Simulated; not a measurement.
NaH (rock salt), cell Na32H32, at 300 K and a fixed volume of 14.53 Å³/atom (total pressure 0.5 GPa in the classical run, on this k-sampling). Calculation: PBE (plane waves, PAW). k-points: Γ only. The nuclei were sampled twice by Langevin dynamics: as classical particles (3.0 ps), and as quantum particles by path-integral MD with a ring of 6 beads (1.2 ps). The classical run's thermal shifts were scaled from its mean of 303 K to the target. k_BT = 25.9 meV.

| quantity | classical nuclei | quantum nuclei |
|---|---|---|
| kinetic energy of the nuclei (meV/atom) | 39 | [?] |
| potential energy above the static lattice (meV/atom) | 39 ± 1 | 53 ± 1 |
| pressure above the static lattice's (GPa) | 1.08 ± 0.01 | 1.42 ± 0.02 |
| U_iso of H (mean-square displacement along one axis) | [?] | [?] |
| U_iso of Na (mean-square displacement along one axis) | 0.017 Å² | change too small to resolve in runs this short |
| H-Na bond: mean and spread (Å) | [?] | [?] |
| shift of the gap at the cell's Γ point from the static lattice (meV) | -310 | [?] |

Task: Fill in the missing entries.

Result: 
- kinetic energy of the nuclei (meV/atom), quantum nuclei: 55
- U_iso of H (mean-square displacement along one axis), classical nuclei: 0.020 Å²
- U_iso of H (mean-square displacement along one axis), quantum nuclei: 0.030 Å²
- H-Na bond: mean and spread (Å), classical nuclei: 2.454, 0.179
- H-Na bond: mean and spread (Å), quantum nuclei: 2.458, 0.204
- shift of the gap at the cell's Γ point from the static lattice (meV), quantum nuclei: -460
